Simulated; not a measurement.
The parent structure is Be in the hcp (Mg type) structure (space group P6_3/mmc, No. 194; a = 2.263 Å, c = 3.566 Å; relaxed with 0.1 eV smearing). Axes: x lies along a and z along c of the hexagonal cell.

Level of theory: PBE, without spin-orbit coupling.

Base values:

The shortest interatomic distance is 2.211 Å. The band gap is zero.

It is then changed as follows: tensor shear ε_xz = +1.43 % (engineering shear γ = 0.0286), atoms relaxed at fixed cell.

### Question
How does this affect the energy relative to the base, stress, shortest interatomic distance and band gap?

### Answer
The energy increases by 3.3 meV/atom; the stress (xx, yy, zz, yz, xz, xy; compression positive) is (-0.1, 0.0, 0.3, 0.0, -4.7, 0.0) GPa; the shortest interatomic distance falls by 0.026 Å to 2.185 Å; the band gap remains zero.

The cells carry an imposed strain or load. Whether these cells are dynamically stable was not tested.
